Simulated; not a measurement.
# Si (diamond structure), cut as truncated octahedron centred on an atom, 437 atoms under the ending, 2.58 nm across, dimers on {100} faces, H-ended

Cell contents Si437H172 (609 atoms). Vacuum separates the object from its periodic images.

The numbers are results of PBE, support functions at accuracy medium on the grid of 420 eV (PAW), not measurements.

Basis: localised support functions (accuracy medium) on a full density matrix. k-points: zone centre alone; occupations: fixed; spin polarisation not allowed. Scalar-relativistic, no spin-orbit coupling.

```yaml
electronic_character: not metallic
Kohn-Sham HOMO-LUMO gap: 1.60 eV
depth_of_the_highest_filled_level_under_the_vacuum_level: 5.15 eV
depth_of_the_lowest_empty_level_under_the_vacuum_level: 3.55 eV
weight_of_the_highest_filled_level_on_the_ending_and_the_atoms_that_carry_it: 0.17
weight_of_the_lowest_empty_level_on_the_ending_and_the_atoms_that_carry_it: 0.25
change_of_bonding_against_the_cut: none
number of neighbours within 2.832 Å (ending not counted): 3 for 172 atoms, 4 for 265 atoms
mean Si-Si distance (least to greatest): 2.365 Å (2.331 to 2.416)
cost_of_relaxation_and_final_run: very roughly 7 core-hours
```
